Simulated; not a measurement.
A computed series for BeTe: response to strain

The reference is BeTe in the zinc blende structure (space group F-43m, No. 216).

```cif
data_BeTe
_chemical_formula_sum 'Be1 Te1'
_space_group_name_H-M_alt 'P 1'
_space_group_IT_number 1
_cell_length_a 4.00471
_cell_length_b 4.00471
_cell_length_c 4.00471
_cell_angle_alpha 60.000
_cell_angle_beta 60.000
_cell_angle_gamma 60.000
loop_
_space_group_symop_operation_xyz
  'x, y, z'
loop_
_atom_site_label
_atom_site_type_symbol
_atom_site_fract_x
_atom_site_fract_y
_atom_site_fract_z
_atom_site_occupancy
Be1 Be 0.00000 0.00000 0.00000 1
Te1 Te 0.25000 0.25000 0.25000 1
```

Strains are applied to the cell and any free atomic positions relax.

All numbers come from PBE, without spin-orbit coupling.

Candidates:
(a) isotropic strain −0.50 %
(b) isotropic strain −3.00 %
(c) isotropic strain +2.50 %
(d) isotropic strain −1.00 %

Notes on the quantities. energy relative to the base: free energy F.

Q: Order them by energy relative to the base, lowest first.

A: (a) isotropic strain −0.50 % (+0.9 meV/atom), (d) isotropic strain −1.00 % (+3.7 meV/atom), (c) isotropic strain +2.50 % (+21 meV/atom), (b) isotropic strain −3.00 % (+36 meV/atom)

Whether these cells are dynamically stable was not tested.
